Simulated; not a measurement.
Band gap (eV)

Cell A: Hf (hcp, P6₃/mmc), 2 atoms in the cell, k-point mesh 24×24×12 on the run's own vectors. Conventional cell: a = 3.204 Å, b = 3.204 Å, c = 5.072 Å, α = 90.00°, β = 90.00°, γ = 120.00°.

Cell B: HfO2 (P2₁/c), 12 atoms in the cell, k-point mesh 8×8×8 on the run's own vectors. Conventional cell: a = 5.1619 Å, b = 5.2122 Å, c = 5.3529 Å, α = γ = 90.00°, β = 99.66°.

Plane-wave PAW calculations with the program, its PAW set soft_1, cutoff 420 eV, 500 eV for r2SCAN. The structures are at rest with PBE; other levels are single points on them. Neutral cells; Fermi-Dirac smearing of at most 0.10 eV in the solids, energies taken to zero width. The lattices are those relaxed with PBE, so at other levels the solids can be strained, which adds to the spread. The structures are the rest points that the relaxations reached, not proven lowest. Spin-orbit coupling is left out. A dispersion term ran beside these levels; it doesn't touch the electrons. Gaps are highest filled to lowest empty Kohn-Sham level on the run's k-point mesh, states of defects and surfaces included; edges off the mesh make the true gap smaller, and under 0.08 eV counts as none; a gap is called direct where the least direct separation is within 0.02 eV of it.

```json
[
 {"system": "A", "PBE": "none", "r2SCAN": "none"},
 {"system": "B", "PBE": "4.04 (indirect)", "r2SCAN": "…"}
]
```

### Question
Complete the blanks.

### Answer

- B, r2SCAN: 4.54 (indirect)
